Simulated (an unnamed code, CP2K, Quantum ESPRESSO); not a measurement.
# LaOF (P4/nmm, 6 atoms in the cell) computed with different codes at matched settings

Self-consistent single point.

```
CELL_PARAMETERS angstrom
      3.97361     0.00000     0.00000
      0.00000     3.97361     0.00000
      0.00000     0.00000     5.67729
ATOMIC_POSITIONS crystal
  La 0.50000 0.00000 0.71571
  La 0.00000 0.50000 0.28429
  O  0.00000 0.00000 0.50000
  O  0.50000 0.50000 0.50000
  F  0.50000 0.50000 0.00000
  F  0.00000 0.00000 0.00000
```

All programs got the same cell, k-point mesh and kind of occupations (some realise fixed ones as a very narrow smearing) (in the unnamed code's words: kpoints.mp_grid.grid = 8 8 5; scf.occupations.method = fixed); potentials, basis and cutoffs are each program's usual ones.

| code | model | pressure (GPa) | largest force (eV/Å) | gap on the mesh (eV) | k-points | cutoff |
|---|---|---|---|---|---|---|
| CP2K | PBEsol, GPW, DZVP-MOLOPT-SR-GTH basis, GTH-PBE potentials (GTH_POTENTIALS) | 10.12 | 0.690 | 4.983 | 162 | grid 550 Ry |
| unnamed code | PBEsol, PAW files made with PBE | 6.92 | 0.535 | 4.768 | 45 | 30.9 Ry |
| Quantum ESPRESSO | PBEsol, GBRV 1.5 ultrasoft (PBESOL) pseudopotentials | 7.41 | 0.575 | 4.837 | 45 | 40 Ry |

Gaps are read on the mesh.

The spread over the programs that give each value: pressure within 3.20 GPa; largest force within 0.155 eV/Å; gap on the mesh within 0.215 eV.

The starting cell comes from a database of computed structures (which also holds hypothetical and non-ambient phases and stackings), without a prior relaxation at this level. Its lattice was rescaled by a random factor within 2.5 % of one. On the unnamed code's run: In the base run, with a pressure of about 7 GPa the cell is away from its equilibrium volume at this level.

**Question.** Why do the programs differ, and what cannot be compared?

**Answer.** Differences of this kind can come from the potentials, where these differ, and from what each basis and cutoff leave unconverged. The zero of total energies and Fermi levels follows the potentials and each program's conventions, so they are not compared here. CP2K uses small atom-centred bases, whose incompleteness enters pressures, forces and empty levels differently from a plane-wave cutoff. The unnamed code's pressure is given at a fixed set of plane waves, as the other plane-wave codes print theirs; with its correction for the finite basis it is 7.25 GPa (the shift of 0.33 GPa shows how far the cutoff is from converged). The programs reduce the same mesh by symmetry to different extents, which changes the work and not the result. In the pressure, CP2K (by 2.95) lies more than 1 GPa from the median of the plane-wave programs. In the gap, CP2K (by 0.181) lies more than 0.12 eV from the median of the plane-wave programs. In the force vectors, CP2K (by 0.135) lies more than 0.08 eV/Å from the median of the plane-wave programs.

Left out of this page: ABINIT (stopped by limits of time or memory).

The unnamed code is an electronic-structure program.

Keys are those of the unnamed code.
